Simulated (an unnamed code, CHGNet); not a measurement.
For LiBeSb (P6₃mc, No. 186, 6 atoms in the cell; start mp-9575), the machine-learned potential CHGNet-r²SCAN (trained on r²SCAN data) gives:

```
Property                         Result
------------------------------  -------
equilibrium lattice constant a  4.090 Å
c axis length                   7.133 Å
```

Problem. What does PBEsol (plane waves, PAW; the unnamed code) give for the same quantities?

Solution. 
- lattice constant a: 4.130 Å (grows by 1.0 %)
- lattice parameter c: 6.693 Å (decreases by 6.2 %)

Changes are worked out from the printed values.

Unless a cell is named, each level is at its own relaxed cell (CHGNet-r²SCAN 17.22, PBEsol 16.48 Å³/atom).

Caveats: the relaxation could not lower the start's symmetry, so the cell can be a saddle point above a distorted one (CHGNet-r²SCAN, PBEsol). The unnamed code's density-functional and Hartree–Fock values are scalar-relativistic unless marked +SOC, with PAW data made under PBE.

A start named mp-… is a Materials Project structure, which need not be a measured phase.
